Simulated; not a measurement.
A structure of fluorite (1 1 1) on silicon (1 1 1) (film strained to the substrate, started from cuts of the bulks and a machine-learned relaxation; slabs Si10 and Ca4F8, which can lie off the formulas) off equilibrium:

```xyz
22
Lattice="3.8679 0.0000 -0.0121 1.9339 3.3497 -0.0196 1.0416 -1.5130 32.9351" Properties=species:S:1:pos:R:3 pbc="T T T"
Si     2.3641     0.5620     1.8485
Si     2.3689     0.7838     4.2065
Si     4.3050     1.9092     4.9219
Si     4.3159     1.9050     7.3032
Si     0.4535    -0.3276     8.1187
Si     0.4757    -0.3343    10.4922
Si     2.4152     0.7839    11.2657
Si     2.4435     0.7717    13.6354
Si     4.3802     1.8878    14.3504
Si     4.3634     1.8664    16.7107
Ca     3.1469     0.4710    20.9510
Ca     5.0783     1.6073    24.1316
Ca     5.0813    -0.6042    27.3461
Ca     3.1531     0.5461    30.5535
F      1.2123    -0.6511    20.1109
F      5.0806     1.5928    21.7523
F      3.1450     0.4854    23.3106
F      1.2117    -0.6216    24.9457
F      5.0804     1.6238    26.5474
F      3.1484     0.5207    28.1891
F      5.0857    -0.5785    29.7448
F      5.0912     1.6747    31.4210
```

Method: PBE (plane waves to 420 eV, PAW). No spin–orbit coupling; the runs are not spin-polarised. Its k-point mesh 7×7×1, Fermi–Dirac width 0.05 eV.

### Question
What forces act on the atoms (eV/Å, in the order given), and what is the pressure?

### Answer
```json
[
 {"atom": "Si1", "Fx": "0.003", "Fy": "0.091", "Fz": "-0.053"},
 {"atom": "Si2", "Fx": "-0.005", "Fy": "0.022", "Fz": "-0.411"},
 {"atom": "Si3", "Fx": "0.009", "Fy": "-0.102", "Fz": "0.480"},
 {"atom": "Si4", "Fx": "0.028", "Fy": "-0.040", "Fz": "0.020"},
 {"atom": "Si5", "Fx": "-0.016", "Fy": "0.014", "Fz": "0.047"},
 {"atom": "Si6", "Fx": "0.020", "Fy": "-0.003", "Fz": "-0.121"},
 {"atom": "Si7", "Fx": "-0.020", "Fy": "-0.005", "Fz": "-0.044"},
 {"atom": "Si8", "Fx": "-0.010", "Fy": "-0.028", "Fz": "-0.397"},
 {"atom": "Si9", "Fx": "-0.019", "Fy": "0.042", "Fz": "0.386"},
 {"atom": "Si10", "Fx": "0.013", "Fy": "0.010", "Fz": "0.113"},
 {"atom": "Ca11", "Fx": "-0.005", "Fy": "0.001", "Fz": "-0.214"},
 {"atom": "Ca12", "Fx": "0.004", "Fy": "-0.001", "Fz": "-0.177"},
 {"atom": "Ca13", "Fx": "0.002", "Fy": "0.008", "Fz": "0.173"},
 {"atom": "Ca14", "Fx": "0.006", "Fy": "-0.001", "Fz": "0.236"},
 {"atom": "F15", "Fx": "-0.012", "Fy": "0.011", "Fz": "0.150"},
 {"atom": "F16", "Fx": "0.001", "Fy": "-0.004", "Fz": "0.026"},
 {"atom": "F17", "Fx": "0.000", "Fy": "0.003", "Fz": "0.168"},
 {"atom": "F18", "Fx": "0.003", "Fy": "0.003", "Fz": "0.098"},
 {"atom": "F19", "Fx": "-0.001", "Fy": "0.005", "Fz": "-0.063"},
 {"atom": "F20", "Fx": "0.004", "Fy": "0.000", "Fz": "-0.152"},
 {"atom": "F21", "Fx": "0.001", "Fy": "0.008", "Fz": "-0.032"},
 {"atom": "F22", "Fx": "-0.005", "Fy": "-0.035", "Fz": "-0.233"}
]
```

Pressure: -1.32 GPa.
